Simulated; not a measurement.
Band-edge transport in semiconductors and insulators: PtS (P4_2/mmc) under several functionals (unnamed code without spin-orbit coupling). The PBE cell:

```cif
data_Pt2S2
_chemical_formula_sum 'Pt2 S2'
_space_group_name_H-M_alt 'P42/mmc'
_space_group_IT_number 131
_space_group_name_Hall '-P 4c 2'
_cell_length_a 3.53170
_cell_length_b 3.53170
_cell_length_c 6.11180
_cell_angle_alpha 90.000
_cell_angle_beta 90.000
_cell_angle_gamma 90.000
loop_
_atom_site_label
_atom_site_type_symbol
_atom_site_symmetry_multiplicity
_atom_site_Wyckoff_symbol
_atom_site_fract_x
_atom_site_fract_y
_atom_site_fract_z
_atom_site_occupancy
Pt1 Pt 2 c 0.00000 0.50000 0.00000 1
S1 S 2 e 0.00000 0.00000 0.25000 1
```

| Functional | cell relaxed with | volume (Å³/atom) | band gap | electron conductivity mass | hole conductivity mass | Seebeck coefficient, n-type 1e19 cm⁻³ |
|---|---|---|---|---|---|---|
| PBE | PBE | 19.06 | 0.41 eV | 0.96 mₑ | 0.87 mₑ | -299 μV/K |
| PBEsol | PBEsol | 18.32 | 0.52 eV | 0.95 mₑ | 0.77 mₑ | -337 μV/K |
| r2SCAN | PBEsol | 18.32 | [?] | [?] | [?] | [?] |

**Question.** Given the cheaper levels, estimate the r2SCAN row.

**Answer.** 
- r2SCAN, band gap: 0.88 eV
- r2SCAN, electron conductivity mass: 0.81 mₑ
- r2SCAN, hole conductivity mass: 0.80 mₑ
- r2SCAN, Seebeck coefficient, n-type 1e19 cm⁻³: -367 μV/K

For the band gap, PBE gives 0.41 eV and r2SCAN 0.88 eV: PBE lies 53 % below.

The PBE and r2SCAN rows stand on cells whose volumes differ by 4.0 %, so the difference holds the effect of the cell as well as that of the functional.

Masses are for dilute carriers at 300 K, harmonic means over directions unless an axis is named. Seebeck coefficients are for the stated density at 300 K, with one relaxation time for all states and whether or not that doping can be reached. Spin-orbit coupling is left out; with an element as heavy as Pt, it can change the gap and the hole values noticeably.

Formula and space group known from diffraction (Crystallography Open Database), not checked to be the room-temperature form: PtS (P4_2/mmc).
